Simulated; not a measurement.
Terminations of the (111) surface of fcc Au, measured from the surface 'clean 1x1'. Atoms come from or go to: Au: fcc Au, Ge: germanium, Hf: hcp Hf, I: ½ I2(g), In: tetragonal indium, La: fcc La, Mg: hcp Mg, Mn: fcc-type Mn, layered antiferromagnet, Nb: bcc Nb, Pb: fcc Pb, Rh: fcc Rh, Te: trigonal Te. ΔE is the energy of forming the row's surface from that one (negative: more stable at these reservoirs); the vacuum level's shift is aligned on the shared bottom. No zero-point or thermal terms. These are constructed structures in small cells; real faces may alloy, dewet or reconstruct in larger ones, and not all known structures of the face are among them. Slabs of about 12 Å with all that they carry, Fermi-Dirac smearing of 0.1 eV. Bottom of the slabs: a bare face, its two planes held. Relaxed from the named starts with such symmetry as they have, on meshes of like density; energies extrapolated to zero smearing; no spin-orbit coupling, no U. Spin-polarised runs, if any, are marked in brackets, and their order is one that fits the cell; the others ran without spin. A dash marks a value that is undefined for that row (no clear gap, or no work function of a gapped slab) or was not read reliably on its mesh.

All values below come from PBE (plane waves to 420 eV, PAW).

```
surface                                                                               atoms added per 1x1  ΔE per 1x1 (eV)  shift of the vacuum level (eV)  work function (eV)
-----------------------------------------------------------------------------------  --------------------  ---------------  ------------------------------  ------------------
p(2x2) layer of Pb, one a cell, on the site that continues the host's stacking                   +0.25 Pb            -0.06                           -1.55                3.62
a layer of Rh in place of the third plane                                                    -1 Au, +1 Rh             0.46                           -0.06                5.08
a layer of Hf in place of the second plane                                                   -1 Au, +1 Hf            -0.51                           -1.03                4.12
a layer of Ge in place of the third plane                                                    -1 Au, +1 Ge             0.30                            0.05                5.27
a layer of Mn in place of the second plane [spin, 4.1 μB a cell]                             -1 Au, +1 Mn             0.14                           -0.56                4.65
(√3x√3)R30° surface alloy, La on one Au site of the top plane                        -0.333 Au, +0.333 La            -0.81                           -2.56                2.60
a layer of Mg in place of the second plane                                                   -1 Au, +1 Mg            -0.81                           -0.51                4.63
a layer of Nb in place of the second plane                                                   -1 Au, +1 Nb                ?                           -0.83                4.34
a pseudomorphic layer of Ge in the other hollow                                                     +1 Ge            -0.01                           -1.04                4.15
(√3x√3)R30° layer of I, one a cell, on the site that continues the host's stacking               +0.333 I            -0.31                           -0.26                4.91
(√3x√3)R30° surface alloy, In on one Au site of the top plane                        -0.333 Au, +0.333 In                ?                           -0.60                4.56
(√3x√3)R30° layer of Te, one a cell, on the site that continues the host's stacking             +0.333 Te            -0.22                           -0.50                4.66
```

Question: Some entries are withheld; supply them.

Answer: 
- a layer of Nb in place of the second plane, ΔE per 1x1 (eV): -0.03
- (√3x√3)R30° surface alloy, In on one Au site of the top plane, ΔE per 1x1 (eV): -0.28
